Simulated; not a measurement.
Worked calculations on one periodic cell of amorphous Si24O47H2: Si24O47H2, 73 atoms, volume 1144.4 Å³, made by a melt-quench on the CHGNet potential and relaxed with DFT. O atoms were pushed apart under 1.9 Å during the dynamics, to hinder bonds among them. It is a model cell: composition and starting density were chosen by hand, and all elements were melted together. Cycles of charging were run to anneal it. Computed with PBE, scalar-relativistic without spin-orbit coupling (plane waves to 420 eV, PAW). Sampling: a 2×2×2 Γ-centred mesh; Fermi-Dirac width 0.02 eV; no spin polarisation. Its volume was held where the quench left it, its shape was free, and it stands at a mean pressure of -1.0 GPa with stress components up to 1.0 GPa; the relaxation ran on the zone centre alone. Its density went from a set 2.07 to 2.07 g/cm³. The cell is small and was quenched far faster than a real film, so it is one sample of the glass.

Task: Count formal charges (Si +4, O -2, H +1). What does the count lead one to expect at the Fermi level, and what does the calculation give?

Result: 24 × (+4) + 47 × (-2) + 2 × (+1) = +4. 4 electrons are left on cation states, in cation-cation bonds, defect levels or the conduction band. On this mesh the highest filled and lowest empty level lie 2.03 eV apart; localised defect or tail levels set that (at the zone centre the more localised edge state sits most on one Si atom with neighbours O 1.73 Å, O 1.73 Å, O 1.85 Å), and the nearest spread-out levels lie 5.8 eV apart.

Four energies for a hole at PBE on the zone centre alone (charged cells in a uniform background, spin-polarised): neutral at the neutral geometry -42029.025 eV; charged at the neutral geometry -42031.380 eV; charged and relaxed -42032.282 eV; neutral at the charged geometry -42028.281 eV.

Task: Find the two relaxation energies and their sum, the reorganisation energy.

Result: On charging: -42031.380 − (-42032.282) = 0.902 eV. On discharging: -42028.281 − (-42029.025) = 0.744 eV. The sum is 1.646 eV. The carrier's level spreads over 4 of the 73 atoms' worth, so it counts as localised, most on one Si atom with neighbours O 1.73 Å, O 1.73 Å, O 1.85 Å (neutral geometry). The values are uncorrected: the image energy of a point charge in this cell, 2.84 × 14.40 / (2 × 10.5) ≈ 2 eV before screening, is screened by electrons alone at the fixed geometry and by ions too after relaxing, and the carrier can be spread before it relaxes, so the term on charging can be off by up to that value times 1/ε∞. The term on discharging compares two neutral cells, so no image energy enters it. PBE's self-interaction favours spread-out carriers, so a hybrid can localise more.
